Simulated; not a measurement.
O interstitial in an ordered model of Mo2N (I4_1/amd)

The numbers are results of PBE, PAW (plane waves to 420 eV), not measurements. Set-up: 48-site cell; 4×4×5 shifted k-points; start: void with 6Mo nearest; energies good to tenths of an eV; the relaxation kept the symmetry of the starting site; relaxed from one start, so a lower configuration may exist; flagged in the runs: a host that isn't quite at rest in this cell.

Neighbours after relaxation, in Å: of the O atom: Mo 2.08, Mo 2.08, Mo 2.34, Mo 2.34, Mo 2.34, Mo 2.34.

The name describes the start; the neighbours show where the atoms ended.

```json
[
 {"charge": "0", "moment (μB)": "not spin-polarised", "largest move off a lattice site (Å)": "0.22"}
]
```

Flagged in the runs: a host that isn't quite at rest in this cell.
